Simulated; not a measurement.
SiO2: response to strain and stress

The reference is SiO2 (space group P4_2/nmc, No. 137; a = 2.821 Å, c = 8.603 Å), a hypothetical layered form: sheets of corner-sharing SiO4 tetrahedra stacked along c, with no bonds between sheets. PBEsol was run without a dispersion correction, so the sheet spacing is uncertain, and strain along z mostly widens the space between sheets. Axes: x, y, z lie along a, b, c of the conventional cell.

Atoms relax in every strained cell; under biaxial strain the out-of-plane vector relaxes, under stress the whole cell.

Levels (PAW): PBEsol (420 eV, no spin-orbit coupling); r2SCAN (500 eV, no SOC); HSE06 (420 eV, spin-orbit coupling left out).

Band gaps by level, all at the geometries relaxed with PBEsol:

```tsv
case	PBEsol	r2SCAN	HSE06
base	5.03 eV	5.89 eV	7.04 eV
biaxial strain +2.88 %, plane normal [001]	4.49 eV	5.35 eV	6.50 eV
isotropic strain +3.03 %	4.47 eV	5.28 eV	6.44 eV
isotropic strain +5.84 %	3.93 eV	4.70 eV	5.84 eV
uniaxial strain ε_zz = +1.57 %	5.04 eV	5.88 eV	7.04 eV
```

Single-point levels were not relaxed again; they use the geometry named. HSE06 was sampled on its mesh, a few special points and the semilocal edge points, so its gap is an upper bound. Each relaxation kept the symmetry of its starting cell; stability was not tested. The cell may lie outside the range where this phase exists. SiO2 in this structure type is a model phase that may not exist.
